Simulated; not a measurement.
Abridged output:

```
Relaxation: its limit of steps is 50 (relax.max_steps)
Pseudopotential: Rb, paw, valence charge 9
Crystal: 1 atoms, lattice volume = 91.379 Å³
Basis set: ecut = 420 eV, 1797 PW (Γ), exchange–correlation on 72×72×72 points (8 copies of the dense FFT grid, shifted against one another)
Bands: 9, of which v1, the nominal top of the filled ones, is band 5 counted from 1 (4 counted from 0)
Symmetry: 8 space group operations
k-points: 621 of 4096
Functional: x = pbe(κ = 0.804, μ = 0.2195149727645171), c = pbe(β = 0.06672455060314922)
SCF iter   1: F=—  HF=-3267.363544 eV  |F-HF|=—  |Δ(HF+E_count)|=         —  Δρ=1.29e-4  dr2=8.08e-6  ethr=1.77e-3  ⟨swp⟩=7.6  Hψ=47231  notcnv=0
SCF iter   2: F=—  HF=-3267.364193 eV  |F-HF|=—  |Δ(HF+E_count)|=   6.49e-4  Δρ=8.64e-5  dr2=6.16e-6  ethr=8.98e-8  ⟨swp⟩=3.7  Hψ=17403  notcnv=0
SCF 1 converged in 9 iterations: F = -3267.364197 eV  dr2 = 5.65e-11
relax step   1: F+E_penalty+E_count = -3267.36419681 eV  Δ(F+E_penalty+E_count) = +0.000e0 eV  max|allowed force component| = 0.000e0 eV/Å  Δτ_max = 0.0000 Å  (9 SCF iters, accepted)
SCF converged after 9 iterations
Free energy (F): -3267.364197 eV
Internal energy: -3267.334211 eV  (E = F + TS)
E sigma→0 (E₀):  -3267.349204 eV
Entropy (-TS):   -0.029985 eV (-29.985 meV/atom)
Fermi energy:    1.923043 eV
--- Forces (eV/Å), atoms counted from 1 ---
  atom   1  Rb     0.00000000     0.00000000    -0.00000000
--- Stress (GPa, compression-positive) ---
       -0.002331      -0.044907      -0.000000
       -0.044907      -0.002331      -0.000000
       -0.000000      -0.000000      -0.000728
  P = ⅓ Tr σ = -0.0018 GPa (-0.018 kbar)
--- Relaxed structure (1 steps of the walk, 1 accepted, 0 SCFs on fresh bases) ---
  atoms:
    - { symbol: Rb, position: [0.0, 0.0, 0.0] }
```

Question: What was computed, and what are the main results?

Answer: Rb, 1 atom in the cell, with PBE/PAW, no spin-orbit coupling. The last SCF converged to F = -3267.364197 eV, or -3267.3642 eV per atom, at a pressure of 0.00 GPa. The total energy compares only with runs of the same code, potentials and settings.

The cells carry an imposed strain or load. Whether these cells are dynamically stable was not tested. The cell was made from Rb in the bcc (W type) structure (space group Im-3m, No. 229) by this change: tensor shear ε_xy = +1.14 %.

Keys are those of the program.
